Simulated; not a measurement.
H2O on the (0001) surface of 4H silicon carbide (H on every top atom; a constructed slab, bottom: 1 H on 1 bottom sites), one in a cell of 33 Å², started at the site 'bridge H-H (span 3.1 Å)'

Host crystal: 4H silicon carbide, with a band gap (PBE, scalar-relativistic without spin-orbit coupling).

These are PBE with D3(BJ) dispersion (plane waves to 420 eV, PAW) values and carry that method's errors.

Model: 43-atom slab, 10.8 Å thick at the start with caps and adatoms under the adsorbate (thin: gaps and levels are the slab's own), 4x4x1 mesh, Fermi-Dirac 0.01 eV, dipole correction, 20 atoms held, the rest relaxed; no symmetry held; no spin, no spin-orbit, no U. At the end no host atom lies within bonding distance. In D3-corrected PBE it is, or lies within 0.03 eV of, the lowest of the starts that converged.

```yaml
adsorption energy against H2O(g): -0.14 eV
change_of_the_step_from_the_bottom_to_the_top_vacuum_level_against_the_clean_slab: 0.19 eV
energy_released_by_relaxation: 0.20 eV
height of the binding atom over the mean of the host atoms within 0.3 Å of the top one: 226.6 pm
nearest_host_atoms_of_the_binding_atom: H at 2.81 Å, H at 2.91 Å, H at 2.96 Å
largest_move_of_a_host_atom: 0.05 Å
note: in the relaxation the adsorbate left its starting site by 0.9 Å
cost: roughly 30 core-minutes
```

A negative adsorption energy means that the adsorbate is more stable on the surface than in its reference.
